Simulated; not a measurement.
The band gap in a series of structures.

Cell A: HfO2 (P2₁/c), 12 atoms in the cell, k-point mesh 8×8×8 on the run's own vectors.
```xyz
12
Lattice="5.1608 0.0000 -0.0047 0.0000 5.2123 0.0000 -0.8924 0.0000 5.2767" Properties=species:S:1:pos:R:3 pbc="T T T"
Hf     0.7909     2.3827     3.7368
Hf     3.4775     2.8295     1.5351
Hf     3.0313     4.9889     4.1735
Hf     1.2371     0.2234     1.0985
O      1.4463     3.8716     5.1518
O      2.8221     1.3407     0.1202
O      2.3759     1.2655     2.7585
O      1.8925     3.9468     2.5135
O      0.0357     1.7133     1.8381
O      4.2327     3.4990     3.4339
O      4.6789     4.3194     0.7955
O     -0.4105     0.8928     4.4765
```

Cell B: HfO2 (Pbca), 24 atoms in the cell; this is a cell whose start was taken from, or built on, an entry of a structure database, and that this text hasn't matched to a measured one, k-point mesh 7×7×4 on the run's own vectors.
```
CELL_PARAMETERS angstrom
     -5.10506     0.00000     0.00000
      0.00000     0.00000    -5.26835
      0.00000   -10.09322     0.00000
ATOMIC_POSITIONS crystal
  Hf 0.24608 0.53558 0.88432
  Hf 0.75392 0.46442 0.11568
  Hf 0.25392 0.03558 0.11568
  Hf 0.74608 0.96442 0.88432
  Hf 0.74608 0.46442 0.61568
  Hf 0.25392 0.53558 0.38432
  Hf 0.75392 0.96442 0.38432
  Hf 0.24608 0.03558 0.61568
  O  0.00246 0.73853 0.52250
  O  0.99754 0.26147 0.47750
  O  0.49754 0.23853 0.47750
  O  0.50246 0.76147 0.52250
  O  0.50246 0.26147 0.97750
  O  0.49754 0.73853 0.02250
  O  0.99754 0.76147 0.02250
  O  0.00246 0.23853 0.97750
  O  0.37527 0.37285 0.71093
  O  0.62473 0.62715 0.28907
  O  0.12473 0.87285 0.28907
  O  0.87527 0.12715 0.71093
  O  0.87527 0.62715 0.78907
  O  0.12473 0.37285 0.21093
  O  0.62473 0.12715 0.21093
  O  0.37527 0.87285 0.78907
```

Cell C: HfO2 (Pca2₁), 12 atoms in the cell, k-point mesh 8×8×8 on the run's own vectors.
```xyz
12
Lattice="0.0000 5.0691 0.0000 0.0000 0.0000 5.1011 5.2936 0.0000 0.0000" Properties=species:S:1:pos:R:3 pbc="T T T"
Hf     0.1726     1.3499     1.2243
Hf     5.1210     3.7192     3.7749
Hf     2.4742     1.3499     3.7749
Hf     2.8194     3.7192     1.2243
O      1.9343     0.3427     1.9545
O      3.3592     4.7263     4.5051
O      0.7125     0.3427     4.5051
O      4.5811     4.7263     1.9545
O      3.8602     2.3459     2.4988
O      1.4333     2.7231     5.0493
O      4.0801     2.3459     5.0493
O      1.2134     2.7231     2.4988
```

Cell D: HfO2 (P4₂/nmc), 6 atoms in the cell, k-point mesh 10×10×8 on the run's own vectors.
```
CELL_PARAMETERS angstrom
      3.60432     0.00000     0.00000
      0.00000     3.60432     0.00000
      0.00000     0.00000     5.26356
ATOMIC_POSITIONS crystal
  Hf 0.50000 0.50000 0.50000
  Hf 0.00000 0.00000 0.00000
  O  0.00000 0.50000 0.69329
  O  0.00000 0.50000 0.19329
  O  0.50000 0.00000 0.80671
  O  0.50000 0.00000 0.30671
```

All numbers come from an electronic-structure code, plane waves with PAW, the program's default PAW set, cutoff 500 eV. The structures are at rest with PBE; other levels are single points on them. Neutral cells; Fermi-Dirac smearing of at most 0.05 eV in the solids, energies taken to zero width. The lattices are those relaxed with PBE, so at other levels the solids can be strained. Larger cells are relaxed from a start prepared with the learned potential CHGNet, on a coarser mesh till forces fall under 0.03 eV/Å, which some starts already meet. No structure search was made; lower ones may exist. Spin-orbit coupling is left out. A dispersion term ran beside these levels; it doesn't touch the electrons. Gaps are highest filled to lowest empty Kohn-Sham level on the run's k-point mesh, states of defects and surfaces included; edges off the mesh make the true gap smaller, and under 0.08 eV counts as none; a gap is called direct where the least direct separation is within 0.02 eV of it.

Question: Give the band gap (eV) at the level r2SCAN, cell by cell.

Answer: 
```
cell           r2SCAN
----  ---------------
A     4.54 (indirect)
B                4.76
C     4.88 (indirect)
D     5.20 (indirect)
```

With r2SCAN the value is lowest for A and highest for D.
